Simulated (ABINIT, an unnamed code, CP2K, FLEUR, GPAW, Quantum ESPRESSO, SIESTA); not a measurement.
**Code comparison for NaYS₂ (R-3m, 4 atoms in the cell)**

Self-consistent single point.

```
NaYS2
1.0
    1.98776     1.14763     6.60086
   -1.98776     1.14763     6.60086
    0.00000    -2.29527     6.60086
Na Y S
1 1 2
Direct
  0.00000   0.00000   0.00000
  0.50000   0.50000   0.50000
  0.24292   0.24292   0.24292
  0.75708   0.75708   0.75708
```

All programs got the same cell, k-point mesh and kind of occupations (some realise fixed ones as a very narrow smearing) (in the unnamed code's words: kpoints.mp_grid.grid = 7 7 7; scf.occupations.method = fixed); potentials, basis and cutoffs are each program's usual ones.

```csv
code,model,pressure (GPa),largest force (eV/Å),gap on the mesh (eV),k-points,cutoff
CP2K,"LDA (Pade form), GPW, DZVP-MOLOPT-SR-GTH basis, GTH-PADE potentials (GTH_POTENTIALS)",-3.88,0.333,2.240,172,grid 950 Ry
SIESTA,"LDA PW92, numerical atomic orbitals TZP, PseudoDojo LDA standard norm-conserving potentials (rewritten from UPF to PSML)",-3.76,0.226,2.101,172,grid 300 Ry
FLEUR,"LDA (Vosko-Wilk-Nusair), all-electron FLAPW (FLEUR), scalar-relativistic valence",–,0.242,2.169,44,Kmax 4.2 1/bohr
unnamed code,"LDA (PW92), default PAW files made with PBE",-3.57,0.241,2.166,44,default
ABINIT,"LDA (PW92), norm-conserving pseudopotentials (PseudoDojo nc-sr-04 LDA standard)",-3.56,0.241,2.167,44,44 Ha
Quantum ESPRESSO,"LDA (PZ), GBRV 1.5 ultrasoft (LDA) pseudopotentials",-3.56,0.248,2.167,44,40 Ry
GPAW,"LDA (Perdew-Wang 92), GPAW PAW datasets LDA (gpaw-data 1.0.1)",-3.67,0.268,2.171,44,800 eV
```

A dash marks a value that a program does not give, or that is left out as unsure.

Gaps are read on the mesh.

The spread over the programs that give each value: pressure within 0.32 GPa; largest force within 0.107 eV/Å; gap on the mesh within 0.139 eV.

The starting cell comes from a database of computed structures (which also holds hypothetical and non-ambient phases and stackings), without a prior relaxation at this level. On the unnamed code's run: In the base run, with a pressure of about -4 GPa the cell is away from its equilibrium volume at this level.

Q: Why do the programs differ, and what cannot be compared?

A: Differences of this kind can come from the potentials, where these differ, and from what each basis and cutoff leave unconverged. The valence holds different numbers of electrons (CP2K 32, SIESTA 32, FLEUR 32, the unnamed code 32, ABINIT 32, Quantum ESPRESSO 32, GPAW 30). The zero of total energies and Fermi levels follows the potentials and each program's conventions, so they are not compared here. CP2K and SIESTA use small atom-centred bases, whose incompleteness enters pressures, forces and empty levels differently from a plane-wave cutoff. FLEUR treats all electrons, but the usual bases taken here (sphere radii, linearisation, local orbitals, empty states) were not tested for convergence, so the values are no reference for the others. The unnamed code's pressure is given at a fixed set of plane waves, as the other plane-wave codes print theirs. The same LDA comes in different parametrisations, which differ slightly. The programs reduce the same mesh by symmetry to different extents, which changes the work and not the result.

Keys are those of the unnamed code.
